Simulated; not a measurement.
# A self-consistent single point of Y₃Al (Pm-3m, 4 atoms in the cell) with the unnamed code

Computed with LDA (PW92), default PAW files made with PBE (plane waves; the unnamed code).

This input was run:

Unnamed-code input:
```yaml
# Y3Al
crystal:
  lattice:
    - [4.77863100, 0.00000000, 0.00000000]
    - [0.00000000, 4.77863100, 0.00000000]
    - [0.00000000, 0.00000000, 4.77863100]
  atoms:
    - { symbol: Y, position: [0.00000000, 0.50000000, 0.50000000], spin: 1.0 }
    - { symbol: Y, position: [0.50000000, 0.00000000, 0.50000000], spin: 1.0 }
    - { symbol: Y, position: [0.50000000, 0.50000000, 0.00000000], spin: 1.0 }
    - { symbol: Al, position: [0.00000000, 0.00000000, 0.00000000] }
basis:
  ecutwfc: 30.9 Ry
kpoints:
  mp_grid: { grid: [7, 7, 7] }
hamiltonian:
  xc: lda
  pseudopotentials: { kind: paw }
magnetization:
  spin_polarized: true
scf:
  occupations: { method: fermi_dirac, width: 0.0073 Ry }
output:
  forces: true
  eigenvalues: true
  stress: true
```

The program printed (abridged):

```
WARN dft: RAYON_NUM_THREADS=1 ignored (pool sized by the plan → 1); use --threads N
Pseudopotentials: kind: paw
Pseudopotential: Y, paw, valence charge 11
Pseudopotential: Al, paw, valence charge 3
Crystal: 4 atoms, lattice volume = 109.122 Å³
Basis set: ecut = 420.4159175005146 eV, 2103 PW (Γ)
Bands: 24, of which v1, the nominal top of the filled ones, is band 18 counted from 1 (17 counted from 0)
Symmetry: 48 space group operations
Space group: Pm-3m (ITA 221), of the structure as read, at distance tolerance 4.8e-5 Å
Magnetic group: BNS 221.92 (UNI 1594), of the structure as read, at distance tolerance 4.8e-5 Å
k-points: 20 of 343
PAW frozen core: Y, regenerated for the run's functional, and the local potential with it
PAW frozen core: Al, regenerated for the run's functional, and the local potential with it
Initial density: superposition of atomic densities (chi_scale 0.1, normalization cell)
Starting moments: Σ|m| = 3 μB on 3 of 4 sites
Initial wavefunctions: pseudopotential atomic-orbital guess
Eigensolver: davidson
Functional: x = slater, c = lda
iter 1 solved again at ethr=1.16e-3 eV; its pass at ethr=3.10e-3 eV (dr2=4.18e-1 eV) is discarded
SCF iter   1: F=—  HF=-11750.481525 eV  |F-HF|=—  |Δ(HF+E_count)|=         —  Δρ=1.86e-2 (↑1.86e-2 ↓1.26e-2)  dr2=4.18e-1  dr2_m=1.92e-1  M=0.798 μB ∫|m|=0.838 μB  β_m=0.30  ethr=1.16e-3  ⟨swp⟩=1.0  Hψ=5369  notcnv=0
Mixer restart at iter 1: flushing history
all-band conjugate gradients solve this SCF's bands
preconditioner: auto → Kerker (q_TF=auto, 2.268 Å⁻¹)
spin=Collinear: Kerker preconditioning applied to the charge; magnetization (m = ρ↑ − ρ↓) channel mixes plain (no charge-response kernel on spin).
SCF iter   2: F=—  HF=-11750.437989 eV  |F-HF|=—  |Δ(HF+E_count)|=   4.35e-2  Δρ=1.39e-2 (↑1.39e-2 ↓9.58e-3)  dr2=2.49e-1  dr2_m=1.05e-1  M=0.677 μB ∫|m|=0.711 μB  β_m=0.65  ethr=1.16e-3  ⟨swp⟩=1.0  Hψ=960  notcnv=0
SCF iter   3: F=—  HF=-11750.420939 eV  |F-HF|=—  |Δ(HF+E_count)|=   1.71e-2  Δρ=1.57e-3 (↑1.43e-3 ↓1.57e-3)  dr2=6.98e-3  dr2_m=1.33e-3  M=0.196 μB ∫|m|=0.211 μB  β_m=0.82  ethr=6.92e-4  ⟨swp⟩=2.4  Hψ=1657  notcnv=0
SCF iter   4: F=—  HF=-11750.422441 eV  |F-HF|=—  |Δ(HF+E_count)|=   1.50e-3  Δρ=3.70e-4 (↑3.70e-4 ↓3.38e-4)  dr2=7.77e-5  dr2_m=1.14e-4  M=0.055 μB ∫|m|=0.060 μB  β_m=0.91  ethr=1.94e-5  ⟨swp⟩=2.3  Hψ=1365  notcnv=0
SCF iter   5: F=—  HF=-11750.422888 eV  |F-HF|=—  |Δ(HF+E_count)|=   4.47e-4  Δρ=1.53e-4 (↑1.53e-4 ↓1.30e-4)  dr2=5.42e-6  dr2_m=1.87e-5  M=0.021 μB ∫|m|=0.022 μB  β_m=0.96  ethr=2.16e-7  ⟨swp⟩=2.0  Hψ=1696  notcnv=0
SCF iter   6: F=—  HF=-11750.422934 eV  |F-HF|=—  |Δ(HF+E_count)|=   4.65e-5  Δρ=3.26e-5 (↑3.07e-5 ↓3.26e-5)  dr2=5.93e-7  dr2_m=8.76e-7  M=0.004 μB ∫|m|=0.005 μB  β_m=0.98  ethr=1.51e-8  ⟨swp⟩=2.0  Hψ=1772  notcnv=0
SCF iter   7: F=—  HF=-11750.422936 eV  |F-HF|=—  |Δ(HF+E_count)|=   1.60e-6  Δρ=4.77e-6 (↑3.60e-6 ↓4.77e-6)  dr2=2.77e-8  dr2_m=1.19e-8  M=0.001 μB ∫|m|=0.001 μB  β_m=0.99  ethr=1.65e-9  ⟨swp⟩=2.0  Hψ=1661  notcnv=0
SCF iter   8: F=—  HF=-11750.422936 eV  |F-HF|=—  |Δ(HF+E_count)|=   2.22e-8  Δρ=7.41e-7 (↑6.39e-7 ↓7.41e-7)  dr2=1.94e-9  dr2_m=1.54e-10  M=0.000 μB ∫|m|=0.000 μB  β_m=0.99  ethr=7.71e-11  ⟨swp⟩=2.2  Hψ=1543  notcnv=0
SCF iter   9: F=-11750.422936 eV  HF=-11750.422936 eV  |F-HF|=3.82e-11  |Δ(HF+E_count)|=  9.28e-11  Δρ=1.61e-7 (↑1.59e-7 ↓1.61e-7)  dr2=1.05e-10  dr2_m=9.10e-12  M=0.000 μB ∫|m|=0.000 μB  ethr=5.38e-12  ⟨swp⟩=1.0  Hψ=2540  notcnv=0
SCF 1 converged in 9 iterations: F = -11750.422936 eV  dr2 = 1.05e-10
the search or the solves at the SCF's close seem to have found levels that the self-consistency loop had missed (the run counts 2) …
WARN: the starting moments were not kept: the SCF closed with an absolute magnetisation of 1.9e-5 μB, where they sum to 3 μB in size (3 sites) …
SCF converged after 9 iterations
Magnetization: 0.0000 μB (18.0000 up, 18.0000 down)
Absolute magnetization: 0.0000 μB (∫|ρ↑−ρ↓|, with the PAW one-centre terms)
Spin contamination: 0.0000 ħ² per cell (⟨S²⟩ above its minimum at these occupations)
Per-site moments (μB) at R_I (Å): [(4.197968680628117e-6, 1.3938384837664042), (4.197968680347257e-6, 1.3938384837664042), (4.197968680615163e-6, 1.3938384837664042), (-6.088453178377567e-7, 1.3938384837664042)]
Free energy (F): -11750.422936 eV
Harris-Foulkes:  -11750.422936 eV  (|F-HF|=3.82e-11)
Internal energy: -11750.271555 eV  (E = F + TS)
E sigma→0 (E₀):  -11750.347245 eV
Entropy (-TS):   -0.151381 eV (-37.845 meV/atom)
Fermi energy:    9.338766 eV
--- Per-component energies (eV) ---
  E_band       = -343.500501
  E_kinetic    = 939.136720
  E_local      = -1927.371710  (includes V_loc(G=0)·N_el)
  E_nonlocal   = 173.724524
  E_hartree    = 634.400695
  E_xc         = -553.447657
  E_vxc        = -623.674884  (∫ρ·V_xc dr)
  E_paw        = -8616.540698  (= ΣΔE_a)
  E_vpaw       = -174.116536  (= ΣTr[D̂ρ^β])
  E_aug_tail   = 0.000001  (compensation charges beyond the density's cutoff)
  E_ewald      = -2401.217903
  E_core_change = 1.044474  (= ΣΔE_core)
  E_smearing   = -0.151381  (= −TS)
  E_closure    = 0.000000  (closes the sum)
  Σ components = -11750.422936   (vs F -11750.422936, Δ=0.00e0)
--- Forces (eV/Å), atoms counted from 1 ---
  atom   1  Y      0.00000000    -0.00000000    -0.00000000
   [... zero for the other atoms too ...]
  max |Σ_I F_I| component: 4.37e-29 eV/Å
--- Stress (GPa, compression-positive) ---
       -3.830992       0.000000      -0.000000
        0.000000      -3.830992       0.000000
        0.000000       0.000000      -3.830992
  P = ⅓ Tr σ = -3.8310 GPa (-38.310 kbar)
  The stress holds the Pulay correction. Without it, at fixed plane waves, as pw.x and ABINIT print it: P = -3.8413 GPa
--- Band table (eV; the first three rows and the last of 40) ---
  k-point 0 ↑: bands = ["-33.0726", "-32.9355", "-32.9355", "-13.4192", "-13.4192", "-13.4192", "-12.9864", "-12.9864", "-12.9864", "-12.7662", "-12.7662", "-12.7662", "3.1579", "6.5583", "8.2852", "8.2852", "8.7701", "8.7701", "8.7701", "10.2016", [...]
  k-point 1 ↑: bands = ["-33.0667", "-32.9415", "-32.9354", "-13.4012", "-13.4012", "-13.3917", "-12.9931", "-12.9931", "-12.9894", "-12.8038", "-12.7794", "-12.7794", "3.3176", "6.6691", "7.9968", "8.4751", "8.7557", "8.7557", "8.8469", "10.1735", [...]
  k-point 2 ↑: bands = ["-33.0504", "-32.9577", "-32.9352", "-13.3543", "-13.3543", "-13.3121", "-13.0153", "-13.0153", "-12.9963", "-12.9057", "-12.8081", "-12.8081", "3.7618", "6.6467", "7.6175", "8.6891", "8.6891", "8.9962", "9.0502", "10.2639", [...]
  k-point 19 ↓: bands = ["-32.9849", "-32.9780", "-32.9780", "-13.6412", "-13.3372", "-13.3332", "-13.3332", "-12.8205", "-12.8205", "-12.7782", "-12.7772", "-12.7772", "4.6598", "7.4575", "7.8187", "7.8187", "8.8567", "8.8567", "8.9263", "10.4151", [...]
```

The run converged in 9 iterations.

The starting cell comes from a database of computed structures (which also holds hypothetical and non-ambient phases and stackings), without a prior relaxation at this level. Its lattice was rescaled by up to half a per cent. The starting moments vanished: the run ended non-magnetic. The program warned that a starting moment was not kept. With a pressure of about -4 GPa the cell is away from its equilibrium volume at this level. The unnamed code's pressure includes its estimate of the finite-basis (Pulay) stress.
